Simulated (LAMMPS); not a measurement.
LAMMPS 22 Jul 2025, classical MD, EAM (Finnis-Sinclair form) (Fe_mm.eam.fs): Fe, 2000 atoms.

- task: MD, nve
- potential: EAM (Finnis-Sinclair form), Fe_mm.eam.fs
- copies of the repeat unit: 10×10×10
- shape (slab and sphere leave vacuum in the box): bulk
- temperature: 800 K
- steps: 10000
- timestep: 2 fs
- neighbor skin: 2 Å
- neigh_modify: every 1 delay 0 check yes
- thermo: 100
- newton: on (default)
- atom_modify sort (bins of 2 Å where set): 1000 (default)
- comm_style: brick (default)
- box: 28.7 × 28.7 × 28.7 Å
- start: generated bcc lattice, warmed in an untimed run
- compared values: energy and forces of the first step, drift over the run

Hardware: Arm Neoverse V2, 96 cores on 1 socket, no SMT, 1 L3 cache group.

Wall times, medians of two to five repeats, each run alone on the node (launch to exit). Processes are pinned to neighbouring cores unless said otherwise. Build: PyPI wheel: MPICH, OPENMP and OPT packages. Other compilers and libraries give other times. Scratch files lie in a memory file system. A preparatory run goes ahead and isn't timed.

The candidates, on 32 cores each, agree within 1.0 meV/atom in energy, 10 meV/Å in forces on 48 atoms, 0.20 meV an atom in drift of the total energy:
A. 4 ranks × 8 threads, suffix = omp
B. 32 ranks, suffix = opt
C. 16 ranks × 2 threads, suffix = omp
D. 1 rank × 32 threads, suffix = omp
E. 32 ranks, suffix = none (plain styles) (default)
F. 32 ranks, suffix = omp
G. 8 ranks × 4 threads, suffix = omp

### Question
Which of these settings finishes first?

### Answer
G, at 1.5 s, by a small margin: C, F and E follow at 1.6 s, nearly level with it. At the other end B takes 4.8× as long.

```
candidate  wall time            repeats  neighbour list builds
---------  ---------  -----------------  ---------------------
G              1.5 s  3 runs within 1 %                      2
C              1.6 s  3 runs within 1 %                      2
F              1.6 s  3 runs within 1 %                      2
E              1.6 s  3 runs within 1 %                      2
A              1.7 s  3 runs within 2 %                      2
D              2.7 s  3 runs within 2 %                      2
B              7.0 s  3 runs within 1 %                      2
```

From the slowest to the fastest: The largest move is in pair forces (Pair): 6.1 s to 0.84 s. What the program resolved moves too: grid of ranks from 2 by 4 by 4 to 2 by 2 by 2.
